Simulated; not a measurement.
Band offset of AlAs/GaAs (001) on AlAs by the potential line-up, from a (001) superlattice of 10 double layers of AlAs and 10 of GaAs (both in the zinc blende type), in-plane lattice that of AlAs; the cell holds Al10As20Ga10. Offsets are the edge of GaAs less that of AlAs.

Values marked by level come from PBE (plane waves to 420 eV, PAW); HSE06 (plane waves to 420 eV, PAW); HSE06 with spin-orbit coupling (plane waves to 420 eV, PAW). Geometries and values that name no level are of the first. Values not marked SOC have no spin–orbit coupling; PBE gaps are too small against experiment. Its k-point mesh 8×8×1, Fermi–Dirac width 0.01 eV. HSE06 ran on meshes of its own (4×4×1, 5×5×4, 4×4×3); its edges and gaps are taken over the mesh and over extra points off it, mostly where PBE has its edges.

```tsv
quantity (eV)	AlAs	GaAs
valence edge over the bulk's mean potential (HSE06)	0.611	1.219
conduction edge over the same (HSE06)	2.743	2.251
```

In the superlattice the mean electrostatic potential energy in GaAs lies -0.100 eV against that in AlAs (PBE).

Q: Work out the offsets and the type of alignment.

A: Valence: 1.219 − (0.611) + (-0.100) = +0.508 eV. Conduction: 2.251 − (2.743) + (-0.100) = -0.592 eV. The junction is type I (straddling).
